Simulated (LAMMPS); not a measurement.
Symmetric tilt boundaries about [11-2] in Ni (fcc) at 0 K, each the lowest of many starting structures.

Level of theory: classical force field (static), pair style eam, the elements' _u3.eam files (universal-3 set of Foiles, Baskes and Daw); code LAMMPS.

```csv
rotation (°),energy,Σ,excess volume,plane
63,1.33 J/m²,11,0.34 Å,(714)
102,(withheld),5,0.31 Å,(5-12)
123,(withheld),35,(withheld),(withheld)
```

Task: Complete the blanks.

Result: 
- 123, energy: 1.21 J/m²
- 102, energy: 1.06 J/m²
- 123, plane: (13 -5 4)
- 123, excess volume: 0.30 Å
